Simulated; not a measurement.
Reference: AlP (F-43m), r2SCAN with spin-orbit coupling, rigid bands (plane waves, PAW); axes and stresses refer to this cell.

```xyz
2
Lattice="0.0000 2.7393 2.7393 2.7393 0.0000 2.7393 2.7393 2.7393 0.0000" Properties=species:S:1:pos:R:3 pbc="T T T"
Al     0.0000     0.0000     0.0000
P      4.1090     4.1090     4.1090
```

The Seebeck coefficient, p-type 1e19 cm⁻³ comes out as 397 μV/K. The electron conductivity mass comes out as 0.34 mₑ and the Seebeck coefficient, n-type 1e19 cm⁻³ is -264 μV/K.

**Question.** Change: biaxial stress xx = yy = 1 GPa (compression positive). What happens to Seebeck coefficient, p-type 1e19 cm⁻³, electron conductivity mass, Seebeck coefficient, n-type 1e19 cm⁻³?

**Answer.** Seebeck coefficient, p-type 1e19 cm⁻³ falls to 373 μV/K; electron conductivity mass moves little, to 0.34 mₑ; Seebeck coefficient, n-type 1e19 cm⁻³ decreases in size to -242 μV/K.

**Question.** Change: uniaxial stress zz = -1 GPa (compression positive). What happens to Seebeck coefficient, p-type 1e19 cm⁻³, electron conductivity mass, Seebeck coefficient, n-type 1e19 cm⁻³?

**Answer.** Seebeck coefficient, p-type 1e19 cm⁻³ shrinks to 373 μV/K; electron conductivity mass moves little, to 0.34 mₑ; Seebeck coefficient, n-type 1e19 cm⁻³ drops in size to -243 μV/K.

Masses are for dilute carriers at 300 K, harmonic means over directions unless an axis is named. Seebeck coefficients are for the stated density at 300 K, with one relaxation time for all states and whether or not that doping can be reached. Stresses and pressures are the targets of the relaxation.  The structure type is held under load, also where the real crystal would transform.
